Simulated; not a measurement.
# How far PBE and r2SCAN part for SnO2, strain tensor (xx, yy, zz, yz, xz, xy) = (+1.48, −1.12, −2.20, −0.71, +1.31, −1.01) %

Take SnO2 in the rutile structure (space group P4_2/mnm, No. 136; a = 4.828 Å, c = 3.238 Å) as the base. Axes: x, y, z lie along a, b, c of the conventional cell.

(Cell as relaxed with PBE.)

Levels (PAW, earlier PAW set): PBE (420 eV, spin-orbit coupling left out); r2SCAN (500 eV, no SOC).

Each level relaxes its own structure.

```csv
base,PBE,r2SCAN
volume per atom,12.58 Å³,12.08 Å³
lattice parameter a,4.828 Å,4.759 Å
band gap,0.68 eV,1.79 eV
```

Perturbation: the symmetric strain tensor [0.0148 -0.0101 0.0130; -0.0101 -0.0112 -0.0071; 0.0130 -0.0071 -0.0220], atoms relaxed at fixed cell.

```csv
quantity,PBE,r2SCAN
electron mass,"0.17 mₑ along z, 0.20 mₑ across (at Γ)",(withheld)
"valence-band top at Γ (three highest levels, from the VBM)","0.00, -0.68, -0.83 eV",(withheld)
"stress (xx, yy, zz, yz, xz, xy; compression positive)","(1.61, 3.28, 8.43, 1.14, -2.19, 3.74) GPa",(withheld)
```

### Question
What does r2SCAN give?

### Answer

- electron mass, r2SCAN: 0.21 mₑ along z, 0.25 mₑ across (at Γ)
- valence-band top at Γ (three highest levels, from the VBM), r2SCAN: 0.00, -0.72, -0.88 eV
- stress (xx, yy, zz, yz, xz, xy; compression positive), r2SCAN: (1.90, 3.82, 9.71, 1.34, -2.56, 4.31) GPa

The two differ in detail. Neither level is exact; r2SCAN is the comparison here, not a measurement.

Effective masses come from finite differences of ±0.01 Å⁻¹. No phonon test of stability was made. The base started in Pnnm and relaxed to P4_2/mnm at this level.
